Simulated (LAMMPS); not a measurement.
One boundary with several potentials: a symmetric tilt boundary about [001] in Al (fcc), boundary plane (920) of one grain on (9-20) of the other, Σ85.

Models:
- EAM-type AlCu.eam.alloy: classical force field (static), pair style eam/alloy, file AlCu.eam.alloy (LAMMPS); Cai and Ye, Phys Rev B, 54, 8398-8410 (1996)
- EAM-type AlFe_mm.eam.fs: classical force field (static), pair style eam/fs, file AlFe_mm.eam.fs (LAMMPS); Mendelev, Srolovitz, Ackland and Han, J Mater Res 20, 208-218 (2005)
- EAM-type Al_jnp.eam: classical force field (static), pair style eam, file Al_jnp.eam (LAMMPS); Jacobsen, Norskov and Puska, Phys Rev B, 35, 7423 (1987)
- EAM-type NiAlH_jea.eam.alloy: classical force field (static), pair style eam/alloy, file NiAlH_jea.eam.alloy (LAMMPS); Moody and Baskes, Modell Sim Mater Sci Eng, 3, 289-307 (1995)

```
potential                         energy  excess volume  lattice constant
----------------------------  ----------  -------------  ----------------
EAM-type AlCu.eam.alloy       0.442 J/m²         0.30 Å           4.050 Å
EAM-type AlFe_mm.eam.fs       0.506 J/m²         0.44 Å           4.033 Å
EAM-type Al_jnp.eam           0.614 J/m²         0.24 Å           3.988 Å
EAM-type NiAlH_jea.eam.alloy  0.249 J/m²         0.52 Å           4.050 Å
```

Caution: the potential EAM-type AlFe_mm.eam.fs is made for dilute Fe in Al.

Caution: the potential EAM-type NiAlH_jea.eam.alloy is made for Ni, Ni3Al and hydrogen in them.

Caution (row EAM-type NiAlH_jea.eam.alloy): the lowest energy was reached by under three starts, so a lower structure may have been missed.
